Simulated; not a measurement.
Consider the following.

End structure of the (111) surface of antifluorite Mg2Si in its 1x1 cell (cut with top plane Si, bottom plane Si), relaxed from an ideal cut (the real face may reconstruct), outermost plane spacing 0.92 Å in the ideal cut (one of several cuts of this face), with 1 Si a cell over the bulk's ratio:

```
CELL_PARAMETERS angstrom
      4.49948     0.00000     0.00000
     -2.24974     3.89666     0.00000
      0.00000     0.00000    27.50000
ATOMIC_POSITIONS crystal
  Si 0.33333 0.66667 0.29966
  Mg 0.66667 0.33333 0.32479
  Mg 0.33333 0.66667 0.39781
  Si 0.66667 0.33333 0.43266
  Mg 0.00000 0.00000 0.46558
  Mg 0.66667 0.33333 0.53442
  Si 0.00000 0.00000 0.56734
  Mg 0.33333 0.66667 0.60219
  Mg 0.00000 0.00000 0.67521
  Si 0.33333 0.66667 0.70034
```

Set-up: 10 atoms, Mg6Si4, 11.0 Å thick at the start; mesh 7x7x1; 0.025 eV smearing; dipole correction on; single point; on the structure that PBE left under its start's symmetry; no spin (no spin-polarised run to compare, though such a face may carry moments), no spin-orbit, no U. The slab shows no gap over 0.04 eV on its mesh.

Question: What is the computed work function of the top face (unnamed code with r2SCAN, at the PBE geometry)?

Answer: 5.49 eV
